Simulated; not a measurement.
Seebeck coefficient (μV/K, mean over directions) of p-type K2S (Fm-3m) against carrier density, PBEsol, rigid bands. Computed gap 2.35 eV; densities at which minority carriers matter at this gap, or further valleys turn the trend, are left out. Conductivity mass 12.0 mₑ (harmonic mean over directions), N_v = 4.1e21 cm⁻³ at 300 K.

| hole density | 300 K | 500 K |
|---|---|---|
| 1e16 cm⁻³ | 1286 | 1323 |
| 1e17 cm⁻³ | 1087 | 1125 |
| 1e18 cm⁻³ | 889 | 926 |
| 3e18 cm⁻³ | 794 | 832 |
| 1e19 cm⁻³ | [?] | 728 |
| 3e19 cm⁻³ | 596 | 633 |
| 1e20 cm⁻³ | [?] | [?] |
| 3e20 cm⁻³ | 397 | 435 |
| 1e21 cm⁻³ | 294 | 331 |

Problem. Fill in the missing entries.

Solution. 
- 1e19 cm⁻³, 300 K: 690
- 1e20 cm⁻³, 300 K: 492
- 1e20 cm⁻³, 500 K: 530

Rigid bands with a gap fixed in temperature, one relaxation time for all states, no polarons or phonon drag, and whether or not such doping can be reached. Spin-orbit coupling is left out; where it splits the top of the valence band, N_v and the p-type Seebeck coefficient come out somewhat high without it.

Formula and space group known from diffraction (Crystallography Open Database), not checked to be the room-temperature form: K2S (Fm-3m).
